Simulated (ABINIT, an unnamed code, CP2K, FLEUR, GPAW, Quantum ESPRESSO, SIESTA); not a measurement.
**One structure in several programs: Nb6SnGe (Pm-3, 8 atoms in the cell)**

Self-consistent single point.

```
CELL_PARAMETERS angstrom
      5.25768     0.00000     0.00000
      0.00000     5.25768     0.00000
      0.00000     0.00000     5.25768
ATOMIC_POSITIONS crystal
  Nb 0.00000 0.50000 0.74219
  Nb 0.00000 0.50000 0.25781
  Nb 0.74219 0.00000 0.50000
  Nb 0.25781 0.00000 0.50000
  Nb 0.50000 0.74219 0.00000
  Nb 0.50000 0.25781 0.00000
  Sn 0.00000 0.00000 0.00000
  Ge 0.50000 0.50000 0.50000
```

All programs got the same cell, k-point mesh and kind of occupations (in the unnamed code's words: kpoints.mp_grid.grid = 4 4 4; scf.occupations.method = gaussian; scf.occupations.width = 0.1 eV); potentials, basis and cutoffs are each program's usual ones.

```tsv
code	model	pressure (GPa)	largest force (eV/Å)	k-points	cutoff
CP2K	PBEsol, GPW, DZVP-MOLOPT-SR-GTH basis, GTH-PBE potentials (GTH_POTENTIALS)	-4.89	0.152	36	grid 500 Ry
unnamed code	PBEsol, PAW files made with PBE	-7.50	0.118	11	420 eV
ABINIT	PBEsol, norm-conserving pseudopotentials (PseudoDojo nc-sr-04 PBEsol standard)	-7.36	0.112	11	41 Ha
SIESTA	GGA PBEsol, numerical atomic orbitals TZP, PseudoDojo PBEsol standard norm-conserving potentials (rewritten from UPF to PSML)	-7.12	0.045	44	grid 350 Ry
FLEUR	PBEsol, all-electron FLAPW (FLEUR), scalar-relativistic valence	–	0.082	11	Kmax 3.8 1/bohr
Quantum ESPRESSO	PBEsol, GBRV 1.5 ultrasoft (PBESOL) pseudopotentials	-8.23	0.119	11	50 Ry
GPAW	PBEsol, GPAW PAW datasets PBEsol (made by gpaw-setup)	-8.16	0.118	11	550 eV
```

A dash marks a value that a program does not give, or that is left out as unsure.

The spread over the programs that give each value: pressure within 3.34 GPa; largest force within 0.107 eV/Å.

The starting cell comes from a database of computed structures (which also holds hypothetical and non-ambient phases and stackings), without a prior relaxation at this level. On the unnamed code's run: Spin polarisation is off. In the base run, with a pressure of about -7 GPa the cell is away from its equilibrium volume at this level.

Task: Why do the programs differ, and what cannot be compared?

Result: Differences of this kind can come from the potentials, where these differ, and from what each basis and cutoff leave unconverged. The valence holds different numbers of electrons (CP2K 86, the unnamed code 106, ABINIT 106, SIESTA 106, FLEUR 106, Quantum ESPRESSO 106, GPAW 96). The zero of total energies and Fermi levels follows the potentials and each program's conventions, so they are not compared here. CP2K and SIESTA use small atom-centred bases, whose incompleteness enters pressures, forces and empty levels differently from a plane-wave cutoff. FLEUR treats all electrons, but the usual bases taken here (sphere radii, linearisation, local orbitals, empty states) were not tested for convergence, so the values are no reference for the others. The unnamed code's pressure is given at a fixed set of plane waves, as the other plane-wave codes print theirs. The programs reduce the same mesh by symmetry to different extents, which changes the work and not the result. In the pressure, CP2K (by 2.94) lies more than 1 GPa from the median of the plane-wave programs. In the force vectors, SIESTA (by 0.163) lies more than 0.08 eV/Å from the median of the plane-wave programs.

Left out of this page: Elk (not drawn, or without a comparable value).

Keys are those of the unnamed code.
